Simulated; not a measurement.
## MgO (rock salt type) under epitaxial strain on (001)

In-plane vectors held, the normal and the atoms relaxed at PBE; strains carry about 0.1 % of mesh error. Materials are held in the type named, stable or not.

Methods: PBE (plane waves to 420 eV, PAW); r2SCAN (plane waves to 500 eV, PAW); PBE with spin-orbit coupling (plane waves to 420 eV, PAW); HSE06 (plane waves to 420 eV, PAW); HSE06 with spin-orbit coupling (plane waves to 420 eV, PAW). Geometries and values that name no level are of the first. Values not marked SOC have no spin–orbit coupling; PBE gaps are too small against experiment. HSE06 ran on meshes of its own (7×7×5, 6×6×4, 6×6×5, 5×5×4); its edges and gaps are taken over the mesh and over extra points off it, mostly where PBE has its edges.

| in-plane lattice of | strain a1 (%) | strain a2 (%) | strain along the normal (%) | PBE gap (eV) | HSE06 gap (eV) | HSE06+SOC gap (eV) |
|---|---|---|---|---|---|---|
| AlN | -4.30 | -4.30 | +3.33 | 4.88 | 6.60 | – |
| VN | -3.27 | -3.27 | (withheld) | 4.78 | 6.50 | – |
| MgO -3 % | -3.00 | -3.00 | +2.22 | 4.76 | 6.48 | – |
| MgO -2 % | -2.00 | -2.00 | +1.44 | 4.66 | 6.38 | – |
| ZnO -3 % | -1.26 | -1.26 | +0.88 | 4.59 | 6.30 | 6.30 |
| MgO -1 % | -1.00 | -1.00 | +0.70 | 4.56 | 6.28 | – |
| ZnO -2 % | -0.24 | -0.24 | +0.16 | 4.49 | 6.20 | 6.19 |
| ZnO -1 % | +0.78 | +0.78 | -0.52 | (withheld) | 6.05 | 6.04 |
| TiC | +1.87 | +1.87 | (withheld) | 4.20 | 5.88 | – |
| MgO +2 % | +2.00 | +2.00 | -1.27 | 4.19 | 5.86 | – |
| MgO +3 % | +3.00 | +3.00 | -1.85 | 4.05 | 5.71 | – |
| ZnO +2 % | +3.83 | +3.83 | -2.31 | 3.93 | 5.58 | 5.56 |
| TaN | +3.90 | +3.90 | -2.34 | 3.92 | 5.57 | – |
| ZnO +3 % | +4.85 | +4.85 | -2.84 | 3.79 | 5.42 | 5.41 |

What belongs in the gaps?


- TiC, strain along the normal (%): -1.19
- ZnO -1 %, PBE gap (eV): 4.36
- VN, strain along the normal (%): +2.44
